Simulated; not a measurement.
Start from Mo in the bcc (W type) structure (space group Im-3m, No. 229; a = 3.1611 Å; relaxed with 0.1 eV smearing). Axes: x, y, z lie along the cube axes.

(Cell as relaxed with PBE.)

Levels (PAW): PBE (420 eV, without spin-orbit coupling); r2SCAN (500 eV, no spin-orbit coupling).

Each level relaxes its own structure.

```tsv
base	PBE	r2SCAN
volume per atom	15.79 Å³	15.64 Å³
lattice parameter a	3.161 Å	3.151 Å
band gap	zero	zero
```

Perturbation: compressive biaxial strain of 1.29 % in the plane normal to [110], as in epitaxy on a mismatched substrate; the out-of-plane cell vector and the atoms relax.

| quantity | PBE | r2SCAN |
|---|---|---|
| shortest interatomic distance | 2.702 Å | 2.694 Å |
| pressure (mean of the normal stresses, compression positive) | 3.9 GPa | 4.2 GPa |
| energy relative to the base (free energy F) | +7.3 meV/atom | +7.7 meV/atom |
| out-of-plane strain | +1.18 % | +1.16 % |

PBE's shortest interatomic distance lies 0.0087 Å above r2SCAN's (0.3 %); PBE's pressure lies 0.24 GPa below r2SCAN's; PBE's energy relative to the base lies 0.4 meV/atom below r2SCAN's. Neither level is exact; r2SCAN is the comparison here, not a measurement.

Whether these cells are dynamically stable was not tested. All final runs are without spin polarisation.
